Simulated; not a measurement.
Terminations of the (111)A surface of zinc-blende BP (B plane on top), measured from the surface '2x2 with 3 H on 4 top atoms'. Atoms come from or go to: B: alpha boron, Br: ½ Br2(g), H: ½ H2(g), In: tetragonal indium, Mg: hcp Mg, O: ½ O2(g), P: black phosphorus. ΔE is the energy of forming the row's surface from that one (negative: more stable at these reservoirs); the vacuum level's shift is aligned on the shared bottom. No zero-point or thermal terms. These are constructed structures in small cells; real faces may alloy, dewet or reconstruct in larger ones, and not all known structures of the face are among them. Slabs of about 14 Å with all that they carry, Fermi-Dirac smearing of 0.025 eV. Bottom of the slabs: H caps. Relaxed from the named starts with such symmetry as they have, on meshes of like density; energies extrapolated to zero smearing; no spin-orbit coupling, no U. Spin-polarised runs, if any, are marked in brackets, and their order is one that fits the cell; the others ran without spin. Where a second, spin-polarised start was run, the lower counts. A dash marks a value that is undefined for that row (no clear gap, or no work function of a gapped slab) or was not read reliably on its mesh.

These are PBE (plane waves to 420 eV, PAW) values and carry that method's errors.

```json
[
 {"surface": "2x2 cell from a buckled start [spin, 1.0 μB a cell]", "atoms added per 1x1": "-0.75 H", "ΔE per 1x1 (eV)": "1.28", "slab gap (eV)": "–", "shift of the vacuum level (eV)": "0.05", "work function (eV)": "–"},
 {"surface": "P trimer, 2x2", "atoms added per 1x1": "-0.75 H, +0.75 P", "ΔE per 1x1 (eV)": "0.25", "slab gap (eV)": "[?]", "shift of the vacuum level (eV)": "1.20", "work function (eV)": "–"},
 {"surface": "Br on every top atom [spin start, no net moment]", "atoms added per 1x1": "+1 Br, -0.75 H", "ΔE per 1x1 (eV)": "-0.40", "slab gap (eV)": "–", "shift of the vacuum level (eV)": "-0.10", "work function (eV)": "–"},
 {"surface": "H on every top atom [spin start, no net moment]", "atoms added per 1x1": "+0.25 H", "ΔE per 1x1 (eV)": "-0.17", "slab gap (eV)": "–", "shift of the vacuum level (eV)": "0.72", "work function (eV)": "–"},
 {"surface": "2x2 O adatom at T4 (2 B–O bonds formed) [spin, 1.0 μB a cell]", "atoms added per 1x1": "-0.75 H, +0.25 O", "ΔE per 1x1 (eV)": "0.59", "slab gap (eV)": "0.51", "shift of the vacuum level (eV)": "0.69", "work function (eV)": "–"},
 {"surface": "B trimer, 2x2 (like top atoms buckled by 0.5 Å)", "atoms added per 1x1": "+0.75 B, -0.75 H", "ΔE per 1x1 (eV)": "1.71", "slab gap (eV)": "0.34", "shift of the vacuum level (eV)": "1.05", "work function (eV)": "–"},
 {"surface": "2x2 In adatom at T4", "atoms added per 1x1": "-0.75 H, +0.25 In", "ΔE per 1x1 (eV)": "1.12", "slab gap (eV)": "0.24", "shift of the vacuum level (eV)": "-0.53", "work function (eV)": "–"},
 {"surface": "2x2 Mg adatom at H3 [spin, 3.0 μB a cell]", "atoms added per 1x1": "-0.75 H, +0.25 Mg", "ΔE per 1x1 (eV)": "[?]", "slab gap (eV)": "–", "shift of the vacuum level (eV)": "-1.27", "work function (eV)": "–"},
 {"surface": "relaxed from the ideal B-terminated 1x1 [spin, 3.0 μB a cell]", "atoms added per 1x1": "-0.75 H", "ΔE per 1x1 (eV)": "1.25", "slab gap (eV)": "–", "shift of the vacuum level (eV)": "0.06", "work function (eV)": "–"},
 {"surface": "2x2 In adatom at H3", "atoms added per 1x1": "-0.75 H, +0.25 In", "ΔE per 1x1 (eV)": "1.12", "slab gap (eV)": "–", "shift of the vacuum level (eV)": "-0.71", "work function (eV)": "4.04"},
 {"surface": "OH on every top atom [spin start, no net moment]", "atoms added per 1x1": "+0.25 H, +1 O", "ΔE per 1x1 (eV)": "[?]", "slab gap (eV)": "–", "shift of the vacuum level (eV)": "-0.03", "work function (eV)": "–"},
 {"surface": "2x2 B adatom at T1", "atoms added per 1x1": "+0.25 B, -0.75 H", "ΔE per 1x1 (eV)": "2.07", "slab gap (eV)": "–", "shift of the vacuum level (eV)": "1.25", "work function (eV)": "5.54"}
]
```

What belongs in the gaps?


- P trimer, 2x2, slab gap (eV): 0.68
- 2x2 Mg adatom at H3 [spin, 3.0 μB a cell], ΔE per 1x1 (eV): 1.19
- OH on every top atom [spin start, no net moment], ΔE per 1x1 (eV): -2.94
